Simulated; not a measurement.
A structure of fcc Cu (0 0 1) on polar orthorhombic HfO2 (0 1 0) (film strained to the substrate, started from cuts of the bulks and a machine-learned relaxation; slabs Hf12O24 and Cu24, which can lie off the formulas) off equilibrium:

```xyz
60
Lattice="5.1012 0.0000 -0.0116 0.0000 5.2939 -0.0489 1.2111 0.6223 27.0292" Properties=species:S:1:pos:R:3 pbc="T T T"
Hf     1.4458     2.2832     4.4580
Hf     3.9937    -0.0810     4.4729
Hf     4.0505     2.3345     1.7899
Hf     1.5071     5.0363     1.8195
O      0.8183     0.4620     3.5903
O      3.3588     1.7048     3.5471
O      3.3490     4.3186     2.6678
O      0.7950     3.1031     2.6587
O      2.7191     3.6834     5.4068
O      5.2718     3.8388     5.3975
O      0.0002     0.7997     1.0788
O      2.5538     1.2422     1.0337
Hf     1.4605     2.3315     9.4788
Hf     4.0108     5.2956     9.4427
Hf     3.9966     2.6205     6.7967
Hf     1.4436     4.9442     6.7808
O      0.7045     0.5516     8.5048
O      3.2539     1.7607     8.4891
O      3.2492     4.3990     7.7810
O      0.6968     3.1928     7.8009
O      2.7090     3.7210    10.4654
O      5.2598     3.9294    10.4576
O      5.2462     1.2211     5.8199
O      2.6963     1.0248     5.8222
Hf     1.5876     2.6129    14.4630
Hf     4.1402     5.1223    14.4283
Hf     4.0198     2.6469    11.8251
Hf     1.4689     5.0321    11.8083
O      5.9281     0.6280    13.6185
O      3.3770     1.7944    13.6154
O      3.3748     4.4395    12.7296
O      5.9266     3.2577    12.7353
O      2.5546     4.2068    15.2659
O      5.1052     3.5476    15.2660
O      5.3029     1.2683    10.8737
O      2.7532     1.0964    10.8815
Cu     1.3970     3.8674    18.9940
Cu     3.9464     3.8801    18.9885
Cu     1.4012     1.2180    19.0172
Cu     3.9521     1.2245    19.0126
Cu     5.2076     5.2416    17.2693
Cu     2.6439     5.1510    17.1883
Cu     5.1991     2.5511    17.2108
Cu     2.6596     2.4644    17.3033
Cu     1.4230     3.9259    22.5455
Cu     3.9746     3.9239    22.5347
Cu     1.4237     1.2812    22.5414
Cu     3.9753     1.2806    22.5316
Cu     5.2434     5.2108    20.7411
Cu     2.6902     5.2118    20.7580
Cu     5.2417     2.5830    20.7704
Cu     2.6901     2.5830    20.7676
Cu     1.4338     3.9864    26.0221
Cu     3.9868     3.9919    26.0336
Cu     1.4202     1.3294    26.0570
Cu     3.9741     1.3219    26.0664
Cu     5.2462     5.3062    24.2781
Cu     2.7038     5.3074    24.2882
Cu     5.2490     2.6189    24.3056
Cu     2.6985     2.6184    24.3053
```

Calculation: PBE (plane waves to 420 eV, PAW). Spin–orbit coupling is left out; the runs are not spin-polarised. Its k-point mesh 5×5×1, Fermi–Dirac width 0.05 eV.

### Question
What forces act on the atoms (eV/Å, in the order given), and what is the pressure?

### Answer
```
atom      Fx      Fy      Fz
----  ------  ------  ------
Hf1   -0.103   0.036  -0.673
Hf2   -0.144  -0.078  -0.650
Hf3    0.039   0.569  -0.356
Hf4   -0.003  -0.583  -0.308
O5     0.017   0.008   0.227
O6    -0.037  -0.032   0.294
O7     0.021  -0.067   0.072
O8     0.027   0.082   0.055
O9     0.111  -0.097   0.301
O10    0.115   0.093   0.280
O11    0.123  -0.076  -0.510
O12    0.091  -0.043  -0.549
Hf13  -0.151   0.048   0.304
Hf14  -0.159  -0.040   0.305
Hf15  -0.140  -0.077  -0.492
Hf16  -0.139   0.040  -0.487
O17    0.069  -0.013   0.038
O18    0.061   0.005   0.035
O19    0.081   0.037   0.063
O20    0.075  -0.038   0.066
O21    0.067   0.049  -0.286
O22    0.073  -0.061  -0.273
O23    0.036  -0.040   0.404
O24    0.051   0.031   0.427
Hf25   0.051  -0.536   0.276
Hf26  -0.010   0.568   0.261
Hf27  -0.095  -0.052   0.478
Hf28  -0.099   0.051   0.479
O29    0.063   0.076  -0.002
O30    0.060  -0.075   0.009
O31   -0.032  -0.044  -0.246
O32   -0.050   0.033  -0.241
O33   -0.027  -0.099   0.419
O34   -0.019   0.106   0.494
O35    0.100   0.089  -0.219
O36    0.099  -0.102  -0.210
Cu37   0.000   0.025   0.012
Cu38   0.005  -0.018   0.020
Cu39   0.003   0.037  -0.035
Cu40  -0.015   0.009  -0.044
Cu41  -0.027   0.064  -0.114
Cu42   0.060   0.161  -0.426
Cu43   0.042  -0.159  -0.423
Cu44  -0.021  -0.083  -0.077
Cu45  -0.014   0.024  -0.050
Cu46  -0.011   0.025  -0.022
Cu47  -0.018  -0.007   0.025
Cu48  -0.015   0.010   0.031
Cu49  -0.018   0.054   0.038
Cu50  -0.012   0.052  -0.051
Cu51  -0.016  -0.033  -0.028
Cu52  -0.009  -0.046   0.068
Cu53  -0.051   0.102   0.098
Cu54   0.014   0.091   0.141
Cu55  -0.051  -0.007   0.633
Cu56  -0.065   0.033   0.547
Cu57  -0.014  -0.082  -0.062
Cu58   0.001  -0.097  -0.012
Cu59  -0.011   0.040   0.001
Cu60   0.019   0.037  -0.052
```

Pressure: 0.39 GPa.
